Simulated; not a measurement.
Unnamed-code run on LaCuO2 (R3m, 4 atoms in the cell): self-consistent single point

Method of the run: PBEsol, default PAW files made with PBE (plane waves; the unnamed code).

Input as run:

Unnamed-code input:
```yaml
# LaCuO2
crystal:
  lattice:
    - [1.92851300, 1.11342700, 5.65017000]
    - [-1.92851300, 1.11342700, 5.65017000]
    - [0.00000000, -2.22685600, 5.65017000]
  atoms:
    - { symbol: La, position_ang: [-0.00000000, -0.00000101, 8.52525900] }
    - { symbol: Cu, position_ang: [0.00000000, 0.00000000, 0.00000000] }
    - { symbol: O, position_ang: [0.00000000, -0.00000021, 1.80351731] }
    - { symbol: O, position_ang: [0.00000000, -0.00000179, 15.14699269] }
basis:
  ecutwfc: 30.9 Ry
kpoints:
  mp_grid:
    grid: [8, 8, 8]
hamiltonian:
  xc: pbesol
  pseudopotentials:
    kind: paw
scf:
  occupations:
    method: fixed
output:
  forces: true
  eigenvalues: true
  stress: true
```

The program printed (abridged):

```
WARN dft: RAYON_NUM_THREADS=1 ignored (pool sized by the plan → 1); use --threads N
basis.fft_grid_basis auto: the FFT boxes are laid along the combinations [[1, 0, -1], [0, 1, -1], [0, 0, 1]] of the cell's own vectors, 3.857, 3.857 and 6.073 …
Pseudopotentials: kind: paw
Pseudopotential: La, paw, valence charge 11
Pseudopotential: Cu, paw, valence charge 19
Pseudopotential: O, paw, valence charge 6
Crystal: 4 atoms, lattice volume = 72.794 Å³
Basis set: ecut = 420.4159175005146 eV, 1417 PW (Γ), FFT grids on a1−a3, a2−a3, a3, exchange–correlation on 54×54×90 points (8 copies of the dense FFT grid, shifted against one another)
Bands: 26, of which v1, the nominal top of the filled ones, is band 21 counted from 1 (20 counted from 0)
Symmetry: 6 space group operations
Space group: R3m (ITA 160), of the structure as read, at distance tolerance 4.2e-5 Å
k-points: 65 of 512 (time reversal used)
PAW frozen core: La, regenerated for the run's functional, and the local potential with it
PAW frozen core: Cu, regenerated for the run's functional, and the local potential with it
PAW frozen core: O, regenerated for the run's functional, and the local potential with it
Initial density: superposition of atomic densities (neutral atoms: chi_scale 0, normalization atom), corrected by the library's trained network
Initial wavefunctions: pseudopotential atomic-orbital guess
Eigensolver: davidson
Functional: x = pbesol(κ = 0.804, μ = 0.12345679012345678), c = pbesol(β = 0.046)
SCF iter   1: F=—  HF=-13875.875825 eV  |F-HF|=—  |Δ(HF+E_count)|=         —  Δρ=1.51e-2  dr2=1.41e-1  ethr=1.77e-3  ⟨swp⟩=4.3  Hψ=5888  notcnv=0  defer=139
all-band conjugate gradients solve this SCF's bands
preconditioner: auto → Resta (q_TF=auto, 2.489 Å⁻¹)
SCF iter   2: F=—  HF=-13875.850047 eV  |F-HF|=—  |Δ(HF+E_count)|=   2.58e-2  Δρ=6.79e-3  dr2=2.17e-2  ethr=3.36e-4  ⟨swp⟩=2.4  Hψ=3214  notcnv=0  defer=185
SCF iter   3: F=—  HF=-13875.845748 eV  |F-HF|=—  |Δ(HF+E_count)|=   4.30e-3  Δρ=3.35e-3  dr2=4.96e-3  ethr=5.17e-5  ⟨swp⟩=2.9  Hψ=3162  notcnv=0  defer=193
SCF iter   4: F=—  HF=-13875.844916 eV  |F-HF|=—  |Δ(HF+E_count)|=   8.32e-4  Δρ=9.28e-4  dr2=6.53e-4  ethr=1.18e-5  ⟨swp⟩=2.0  Hψ=2255  notcnv=0  defer=192
SCF iter   5: F=—  HF=-13875.844909 eV  |F-HF|=—  |Δ(HF+E_count)|=   7.49e-6  Δρ=1.99e-4  dr2=5.31e-5  ethr=1.56e-6  ⟨swp⟩=2.4  Hψ=2855  notcnv=0  defer=194
SCF iter   6: F=—  HF=-13875.844914 eV  |F-HF|=—  |Δ(HF+E_count)|=   5.14e-6  Δρ=1.95e-4  dr2=2.53e-5  ethr=1.26e-7  ⟨swp⟩=2.0  Hψ=2875  notcnv=0  defer=146
SCF iter   7: F=—  HF=-13875.844910 eV  |F-HF|=—  |Δ(HF+E_count)|=   3.99e-6  Δρ=3.79e-5  dr2=1.14e-6  ethr=6.03e-8  ⟨swp⟩=2.0  Hψ=2560  notcnv=0  defer=175
SCF iter   8: F=—  HF=-13875.844911 eV  |F-HF|=—  |Δ(HF+E_count)|=   5.06e-7  Δρ=2.17e-5  dr2=3.32e-7  ethr=2.71e-9  ⟨swp⟩=2.1  Hψ=2362  notcnv=0  defer=128
SCF iter   9: F=-13875.844911 eV  HF=-13875.844911 eV  |F-HF|=1.95e-8  |Δ(HF+E_count)|=   6.69e-8  Δρ=5.92e-6  dr2=2.03e-8  ethr=2.38e-10  ⟨swp⟩=10.7  Hψ=8214  notcnv=0
SCF 1 converged in 9 iterations: F = -13875.844911 eV  dr2 = 2.03e-8
SCF converged after 9 iterations
Free energy (F): -13875.844911 eV
Harris-Foulkes:  -13875.844911 eV  (|F-HF|=1.95e-8)
Internal energy: -13875.844911 eV  (E = F + TS)
E sigma→0 (E₀):  -13875.844911 eV
Fermi energy:    7.815231 eV
--- Per-component energies (eV) ---
  E_band       = -566.865948
  E_kinetic    = 839.329465
  E_local      = -7001.619314  (includes V_loc(G=0)·N_el)
  E_nonlocal   = 590.729800
  E_hartree    = 3021.612010
  E_xc         = -371.223996
  E_vxc        = -447.081991  (∫ρ·V_xc dr)
  E_paw        = -7263.163526  (= ΣΔE_a)
  E_vpaw       = -591.465653  (= ΣTr[D̂ρ^β])
  E_aug_tail   = 0.005034  (compensation charges beyond the density's cutoff)
  E_ewald      = -3691.960671
  E_core_change = 0.446287  (= ΣΔE_core)
  E_smearing   = -0.000000  (= −TS)
  E_closure    = -0.000000  (closes the sum)
  Σ components = -13875.844911   (vs F -13875.844911, Δ=0.00e0)
--- Forces (eV/Å), atoms counted from 1 ---
  atom   1  La     0.00000000     0.00000002    -0.37388297
  atom   2  Cu     0.00000000    -0.00000001     0.16168452
  atom   3  O      0.00000000    -0.00000001     0.08568593
  atom   4  O      0.00000000    -0.00000001     0.12648128
  max |Σ_I F_I| component: 3.12e-5 eV/Å
--- Stress (GPa, compression-positive) ---
       -2.692091       0.000000       0.000000
        0.000000      -2.692091       0.000000
        0.000000       0.000000      -3.664702
  P = ⅓ Tr σ = -3.0163 GPa (-30.163 kbar)
  The stress holds the Pulay correction. Without it, at fixed plane waves, as pw.x and ABINIT print it: P = -3.3742 GPa
--- Band table (eV; the first three rows and the last of 65) ---
  k-point 0: bands = ["-102.9649", "-60.7348", "-60.3936", "-60.3936", "-22.9878", "-9.8820", "-9.4181", "-6.3325", "-6.3325", "-5.6789", "2.4095", "3.6742", "3.6742", "4.9579", "5.6858", "5.8826", "5.8826", "6.7025", "6.7025", "7.1534", "7.1534", [...]
  k-point 1: bands = ["-102.9650", "-60.7348", "-60.3936", "-60.3936", "-22.9646", "-9.8773", "-9.5853", "-6.3812", "-6.1890", "-5.7967", "2.5485", "3.7939", "3.8040", "4.9739", "5.4347", "5.7767", "6.0641", "6.6973", "6.7323", "7.2127", "7.2375", [...]
  k-point 2: bands = ["-102.9650", "-60.7348", "-60.3937", "-60.3936", "-22.9076", "-10.1927", "-9.5675", "-6.4948", "-6.2973", "-5.7079", "2.8987", "4.0528", "4.1223", "4.7473", "5.2719", "5.5307", "6.3765", "6.7306", "6.7982", "7.4031", "7.4487", [...]
  k-point 64: bands = ["-102.9649", "-60.7348", "-60.3936", "-60.3936", "-22.9870", "-10.0736", "-9.1880", "-6.3337", "-6.3337", "-5.7511", "3.2185", "3.8791", "4.0193", "4.0193", "5.0028", "5.0028", "5.9348", "6.7144", "6.7144", "7.8152", "7.8152", [...]
```

The run converged in 9 iterations.

The starting cell comes from a database of computed structures (which also holds hypothetical and non-ambient phases and stackings), without a prior relaxation at this level. Its lattice was rescaled by up to half a per cent. One atom was moved a little off its site on purpose. With a pressure of about -3 GPa the cell is away from its equilibrium volume at this level. The unnamed code's pressure includes its estimate of the finite-basis (Pulay) stress.
